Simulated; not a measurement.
This input is the reference run, an 8-atom supercell of Nb in the bcc (W type) structure (space group Im-3m, No. 229) at its relaxed geometry, computed with an electronic-structure code, PBE, PAW, cutoff 420 eV, spin-orbit coupling left out, earlier PAW set:

Input:
```yaml
crystal:
  lattice:
    - [-3.3095662006, 3.3095662006, 3.3095662006]
    - [3.3095662006, -3.3095662006, 3.3095662006]
    - [3.3095662006, 3.3095662006, -3.3095662006]
  atoms:
    - { symbol: Nb, position: [0, 0, 0] }
    - { symbol: Nb, position: [0, 0, 0.5] }
    - { symbol: Nb, position: [0, 0.5, 0] }
    - { symbol: Nb, position: [0, 0.5, 0.5] }
    - { symbol: Nb, position: [0.5, 0, 0] }
    - { symbol: Nb, position: [0.5, 0, 0.5] }
    - { symbol: Nb, position: [0.5, 0.5, 0] }
    - { symbol: Nb, position: [0.5, 0.5, 0.5] }
basis: { ecutwfc: 420, ecutrho_ratio: 4, xc_grid: 2, fft_grid_basis: typed }
kpoints: { mp_grid: { grid: [7, 7, 7] } }
hamiltonian:
  xc: pbe
  dispersion: none
  pseudopotentials: { paw: { folder: ./paw }, kind: paw }
scf: { occupations: { method: fermi_dirac, width: 0.05 }, convergence: { dr2_threshold: 0.0000000008 } }
output: { forces: true, stress: true }
checkpoint: { write: state.ck, write_every: 1000 }
```

Q: Write the input for this change: a neutral Nb interstitial (started 1.74 Å from the nearest host atom), symmetric start, atoms relaxed at fixed cell.

A: 
Input:
```yaml
crystal:
  lattice:
    - [-3.3095662006, 3.3095662006, 3.3095662006]
    - [3.3095662006, -3.3095662006, 3.3095662006]
    - [3.3095662006, 3.3095662006, -3.3095662006]
  atoms:
    - { symbol: Nb, position: [0, 0, 0] }
    - { symbol: Nb, position: [0, 0, 0.5] }
    - { symbol: Nb, position: [0, 0.5, 0] }
    - { symbol: Nb, position: [0, 0.5, 0.5] }
    - { symbol: Nb, position: [0.5, 0, 0] }
    - { symbol: Nb, position: [0.5, 0, 0.5] }
    - { symbol: Nb, position: [0.5, 0.5, 0] }
    - { symbol: Nb, position: [0.5, 0.5, 0.5] }
    - { symbol: Nb, position: [0.0833333333, 0.25, 0.3333333333] }
basis: { ecutwfc: 420, ecutrho_ratio: 4, xc_grid: 2, fft_grid_basis: typed }
kpoints: { mp_grid: { grid: [7, 7, 7] } }
hamiltonian:
  xc: pbe
  dispersion: none
  pseudopotentials: { paw: { folder: ./paw }, kind: paw }
scf: { occupations: { method: fermi_dirac, width: 0.05 }, convergence: { dr2_threshold: 0.0000000009 } }
relax: { f_tol: 0.02, max_steps: 45 }
output: { forces: true, stress: true }
checkpoint: { write: state.ck, write_every: 1000 }
```
This is the input that was run; other choices of cell and start would serve too.

In so small a cell the defect repeats every few ångströms: this is an ordered compound, not a dilute defect. The defect started on the symmetric site and kept its symmetry, so it may sit on a saddle. All final runs are without spin polarisation. The defect cell is not spin-polarised.
